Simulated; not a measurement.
# Amorphous Si₂₈C₁₆N₂₄CoH₈

Preparation: random packing, a CHGNet melt and quench, and a DFT relaxation. N atoms were pushed apart under 1.9 Å during the dynamics, to hinder bonds among them. The hot cell started wider than the set density and was brought back towards it in steps. It is the lowest in DFT energy of 2 quenches. It is a model cell: composition and starting density were chosen by hand, and all elements were melted together. No dispersion term was used.

Methods: PBE, scalar-relativistic without spin-orbit coupling; r2SCAN, scalar-relativistic without spin-orbit coupling; HSE06, scalar-relativistic without spin-orbit coupling. Geometry, pressure, stress and energy are those of the PBE run. Its sampling: a 2×2×2 Γ-centred mesh; Fermi-Dirac width 0.01 eV; collinear spin, started from moments on atoms; no Hubbard U, moments started parallel, and no other order was tried (at the end a net moment of 1.0 μB). Other functionals are single points at the zone centre (r2SCAN at 500 eV; exact exchange cut at the cell's faces), free to take moments where seeds were set. In the spin-polarised cell the level spacing at the Fermi energy can part levels of unlike spin. The PBE spacing on the mesh is about as small as the bands' dispersion over the mesh, so it is a value of this cell and mesh.

The number of atoms in the cell is 77 and the density (volume relaxed, without dispersion) comes out as 2.28 g/cm³. The volume per atom comes out as 13.09 Å³ and the pressure on a 2×2×2 Γ-centred mesh is 0.04 GPa. The largest force and stress component on that mesh (the relaxation ran on the zone centre alone) comes out as 0.21 eV/Å and 2.1 GPa. The level spacing at the Fermi energy on a 2×2×2 Γ-centred mesh (PBE) is 0.12 eV and the level spacing at the Fermi energy at the zone centre (PBE) comes out as 0.35 eV. The level spacing at the Fermi energy at the zone centre (r2SCAN) is 0.49 eV. The level spacing at the Fermi energy at the zone centre (HSE06) comes out as 0.98 eV and the net moment comes out as 1.00 μB.

Cut-offs for bonds: Si-Si 2.60 Å, Si-C 2.19 Å, Si-N 2.10 Å, Si-Co 2.61 Å, Si-H 1.70 Å, C-C 1.78 Å, C-N 1.66 Å, C-Co 2.22 Å, C-H 1.32 Å, N-N 1.70 Å, N-Co 2.36 Å, N-H 1.22 Å, Co-Co 2.77 Å, Co-H 1.73 Å, H-H 0.90 Å. Two cations that share two anions don't count as bonded, nor two that share one unless they lie closer than Si-Si 2.38 Å, Si-C 2.00 Å, Si-Co 2.54 Å, C-C 1.63 Å, C-Co 2.16 Å, Co-Co 2.70 Å.

| Property | Value |
|---|---|
| Mean coordination of Si | 3.79 (7 with 3, 20 with 4, 1 with 5) |
| Mean coordination of C | 3.25 (2 with 2, 8 with 3, 6 with 4) |
| Mean coordination of N | 2.83 (1 with 1, 3 with 2, 19 with 3, 1 with 4) |
| Mean coordination of Co | 4.00 (1 with 4) |
| Mean coordination of H | 1.00 (8 with 1) |
| Mean Si-N bond | 1.774 Å (spread 0.058 Å, 57 counted) |
| Mean Si-Si bond | 2.443 Å (spread 0.094 Å, 11 counted) |

Its density started from a set value of 2.39 g/cm³. Cooling (nominally 630 K/ps over its main leg) ran many orders faster than in experiment, which tends to leave more defects and strain. One small periodic cell is one sample of the glass; other quenches scatter about these values. The volume was free in the relaxation, at fixed shape. Stress components on the final sampling reach 2.1 GPa. On a 2×2×2 Γ-centred mesh force components of up to 0.21 eV/Å stay, since the relaxation ran on the zone centre alone.
